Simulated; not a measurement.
Start of a relaxation of Bi2Te3 (tetradymite start, 20-atom cell) (held in this type by symmetry, stable or not):

```yaml
crystal:
  lattice:
    - [8.86000, 0.00000, 0.00000]
    - [-4.43000, 7.67299, 0.00000]
    - [0.00000, -2.55766, 10.20000]
  atoms:
    - { symbol: Bi, position: [0.20000, 0.40000, 0.20000] }
    - { symbol: Bi, position: [0.20000, 0.90000, 0.20000] }
    - { symbol: Bi, position: [0.70000, 0.40000, 0.20000] }
    - { symbol: Bi, position: [0.70000, 0.90000, 0.20000] }
    - { symbol: Bi, position: [0.30000, 0.60000, 0.80000] }
    - { symbol: Bi, position: [0.30000, 0.10000, 0.80000] }
    - { symbol: Bi, position: [0.80000, 0.60000, 0.80000] }
    - { symbol: Bi, position: [0.80000, 0.10000, 0.80000] }
    - { symbol: Te, position: [0.00000, 0.00000, 0.00000] }
    - { symbol: Te, position: [0.00000, 0.50000, 0.00000] }
    - { symbol: Te, position: [0.50000, 0.00000, 0.00000] }
    - { symbol: Te, position: [0.50000, 0.50000, 0.00000] }
    - { symbol: Te, position: [0.10550, 0.21100, 0.63300] }
    - { symbol: Te, position: [0.10550, 0.71100, 0.63300] }
    - { symbol: Te, position: [0.60550, 0.21100, 0.63300] }
    - { symbol: Te, position: [0.60550, 0.71100, 0.63300] }
    - { symbol: Te, position: [0.39450, 0.78900, 0.36700] }
    - { symbol: Te, position: [0.39450, 0.28900, 0.36700] }
    - { symbol: Te, position: [0.89450, 0.78900, 0.36700] }
    - { symbol: Te, position: [0.89450, 0.28900, 0.36700] }
```

Calculation: PBE+D3(BJ) (plane waves to 420 eV, PAW). No spin–orbit coupling. Its k-point mesh 3×3×3, Fermi–Dirac width 0.01 eV.

Held fixed: nothing of the cell; free forces relaxed under 0.03 eV/Å.

Q: What does it relax into, and how much energy is released?

A: The energy falls by 0.074 eV, and the end keeps the start's space group R-3m within a small tolerance: the relaxed cell is very slightly off exact threefold symmetry.

```yaml
crystal:
  lattice:
    - [8.76377, 0.00000, 0.00000]
    - [-4.38188, 7.58785, 0.00143]
    - [0.00000, -2.52738, 10.15740]
  atoms:
    - { symbol: Bi, position: [0.19987, 0.39973, 0.19951] }
    - { symbol: Bi, position: [0.19987, 0.89973, 0.19951] }
    - { symbol: Bi, position: [0.69987, 0.39973, 0.19951] }
    - { symbol: Bi, position: [0.69987, 0.89973, 0.19951] }
    - { symbol: Bi, position: [0.30013, 0.60027, 0.80049] }
    - { symbol: Bi, position: [0.30013, 0.10027, 0.80049] }
    - { symbol: Bi, position: [0.80013, 0.60027, 0.80049] }
    - { symbol: Bi, position: [0.80013, 0.10027, 0.80049] }
    - { symbol: Te, position: [0.00000, 0.00000, 0.00000] }
    - { symbol: Te, position: [0.00000, 0.50000, 0.00000] }
    - { symbol: Te, position: [0.50000, 0.00000, 0.00000] }
    - { symbol: Te, position: [0.50000, 0.50000, 0.00000] }
    - { symbol: Te, position: [0.10506, 0.21011, 0.62976] }
    - { symbol: Te, position: [0.10506, 0.71011, 0.62976] }
    - { symbol: Te, position: [0.60506, 0.21011, 0.62976] }
    - { symbol: Te, position: [0.60506, 0.71011, 0.62976] }
    - { symbol: Te, position: [0.39494, 0.78989, 0.37024] }
    - { symbol: Te, position: [0.39494, 0.28989, 0.37024] }
    - { symbol: Te, position: [0.89494, 0.78989, 0.37024] }
    - { symbol: Te, position: [0.89494, 0.28989, 0.37024] }
```
